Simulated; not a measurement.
# Li on the 1x1 (111) surface of fcc Al, one in a 1x1 cell, started at the site 'bridge Al-Al (span 2.9 Å)'

These are PBE (plane waves to 420 eV, PAW) values and carry that method's errors.

Model: 5-atom slab, 7.0 Å thick at the start under the adsorbate (thin: gaps and levels are the slab's own), 12x12x1 mesh, Fermi-Dirac 0.1 eV, dipole correction, 2 atoms held, the rest relaxed; held to the start's symmetry, so lower structures may exist; no spin, no spin-orbit, no U, no dispersion correction. At the end it is bonded to 3 Al. In PBE it is, or lies within 0.03 eV of, the lowest of the starts that converged.

```
Quantity                                                                                                                                          Value
--------------------------------------------------------------------------------------  ---------------------------------------------------------------
adsorption energy against an atom of bcc Li                                                                                                    -0.17 eV
work function of the top face                                                                                                                   3.66 eV
change of the work function                                                                                                                    -0.37 eV
change of the step from the bottom to the top vacuum level, against the clean slab                                                             -0.40 eV
energy released by relaxation                                                                                                                  0.095 eV
height of the binding atom over the mean of the host atoms within 0.3 Å of the top one                                                          2.227 Å
nearest host atom by layer, from the top                                                                       Al at 2.77 Å, Al at 4.53 Å, Al at 7.01 Å
largest move of a host atom                                                                                                                      0.04 Å
note                                                                                    in the relaxation the adsorbate left its starting site by 0.8 Å
cost                                                                                                                     around 70 core-seconds (rough)
```

A negative adsorption energy means that the adsorbate is more stable on the surface than in its reference.
